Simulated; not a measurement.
CH4 on the 1x1 (100) surface of beta Ga2O3 (cut with top plane Ga + 2 O), one in a 2x1 cell, energies for each (36.2 Å²). Energies are against CH4(g), without zero-point or thermal terms; each row is named by its start (#2, #3: further inequivalent places of a kind).

Host crystal: beta Ga2O3, with a band gap (PBE, scalar-relativistic without spin-orbit coupling).

These are PBE with D3(BJ) dispersion (plane waves to 420 eV, PAW) values and carry that method's errors.

Model: 45-atom slab, 10.2 Å thick at the start under the adsorbate (thin: gaps and levels are the slab's own), 3x4x1 mesh, Fermi-Dirac 0.01 eV, dipole correction, 20 atoms held, the rest relaxed; each run with such symmetry as its start has; no spin, no spin-orbit, no U.

A negative adsorption energy means that the adsorbate is more stable on the surface than in its reference. Starts that drift may end in the same place. Heights count from the host atoms within 0.3 Å of the top one.

| starting site | E_ads (eV) | height (Å) | nearest host atom (Å) | bonded to | change of the vacuum step (eV) | lateral drift (Å) |
|---|---|---|---|---|---|---|
| top O | -0.17 | 3.11 | Ga 3.29 | none within bonding distance | -0.22 | 1.8 |
| top O #2 | -0.17 | 3.11 | Ga 3.30 | none within bonding distance | -0.21 | 1.7 |
| top Ga | -0.17 | 3.14 | Ga 3.32 | none within bonding distance | -0.19 | 0.1 |
| hollow Ga-O-O over Ga at depth 3.2 Å | -0.17 | 3.13 | Ga 3.31 | none within bonding distance | -0.19 | 1.1 |
| hollow Ga over Ga at depth 9.3 Å | -0.17 | 3.11 | Ga 3.29 | none within bonding distance | -0.22 | 1.1 |
